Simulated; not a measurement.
The reference is RuP2 (space group Pnnm, No. 58; a = 5.1027 Å, b = 5.8686 Å, c = 2.8620 Å).

Now apply this change: every lattice vector is shortened by 3.25 %; the atoms relax in the strained cell.

Levels (PAW): PBEsol (420 eV, no SOC); PBEsol+SOC (420 eV, noncollinear with spin-orbit coupling).

The geometry is relaxed with PBEsol.

| Quantity | Result |
|---|---|
| PBEsol lowest conduction level above the VBM at special points | Z 1.11 eV; T 1.31 eV; Γ 1.62 eV; R 1.64 eV |
| PBEsol pressure | 262.8 kbar |

With PBEsol+SOC at the same geometry, the lowest conduction level above the VBM at special points changes from Z 1.11 eV; T 1.31 eV; Γ 1.62 eV; R 1.64 eV to Z 1.09 eV; T 1.28 eV; Γ 1.60 eV; R 1.62 eV; the hole mass amounts to 0.30 mₑ along a, 0.16 mₑ along b, 0.41 mₑ along c (at T); the pressure stays 262.8 kbar.

Single points use the geometry relaxed with PBEsol. Differences between runs with and without spin-orbit coupling are approximate. The levels and masses belong to the bands next to the band gap. Effective masses come from finite differences of ±0.01 Å⁻¹. No phonon test of stability was made.
